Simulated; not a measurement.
# Ge: energy against volume

Ge (diamond, Fd-3m, 23.909 Å³/atom at rest, cube axes along x, y and z) under an equal strain ε along all three axes. PBE in a plane-wave DFT program (PAW, default set), 420 eV, 14×14×14 Γ-centred mesh, Fermi-Dirac smearing 0.05 eV; ions are relaxed within the symmetry of each cell.

Here V stands for volume and E for E less E0.

| volume (Å³/atom) | E less E0 (meV/atom) | pressure (GPa) |
|---|---|---|
| 21.821 | ? | ? |
| 22.503 | 16.92 | 4.12 |
| 22.849 | 9.29 | 2.97 |
| 23.199 | 4.02 | 1.90 |
| 23.552 | 0.96 | 0.91 |
| 23.909 | 0.00 | -0.01 |
| 24.269 | 1.01 | -0.85 |
| 24.633 | 3.89 | -1.63 |
| 25.001 | 8.50 | -2.35 |
| 25.372 | 14.76 | -3.02 |

Problem. Using the third-order Birch-Murnaghan form, a cubic in V^(-2/3), estimate the missing E at V = 21.821 from the other rows, showing the fit.

Solution. With u = V^(-2/3) - 0.1206, the rows have u = 0.0048603, 0.0035905, 0.0023383, 0.0011068, -0.0001078, -0.0013023, -0.0024804, -0.0036424, -0.0047853. Least squares gives E = 0.007 + 107.7·u + 680211·u² + 2804690·u³. Residuals (row less fit): -0.001, -0.003, 0.006, -0.003, -0.003, -0.004, 0.008, -0.004, -0.001; standard error 0.006 (degrees of freedom: 5). Its minimum lies at u = -0.0000792, so V0 = (0.1205208)^(-3/2) = 23.90. There d²E/du² = 1359000 and d³E/du³ = 1.683e7, so B0 = (4/9) × 23.90^(-7/3) × 1359000 × 0.160218 = 58.8 GPa (the last factor turns the table's units into GPa). At the withheld row, u = 0.0074610, so E = 0.007 + 107.7 × 0.0074610 + 680211 × 0.0074610² + 2804690 × 0.0074610³ = 39.840 meV/atom. The calculation gives 39.72 meV/atom, 0.120 meV/atom below the prediction (0.3 % of the range of E in the table). The row lies outside the fitted rows, so this is an extrapolation. The fitted rows scatter by less than 0.01 meV/atom about the fit.

This level leaves no gap over 0.05 eV at strains of -1.50, -1.00, -0.50, 0.00, 0.50, 1.00, 1.50 and 2.00 %, where the mesh may be coarse. Other structures, which can take over under pressure, weren't tried. Rows are the converged runs of the series near zero and its far end; series whose fitted rows scatter by over a few per cent of the range, as at a crossing or softening among them, aren't shown in this form.
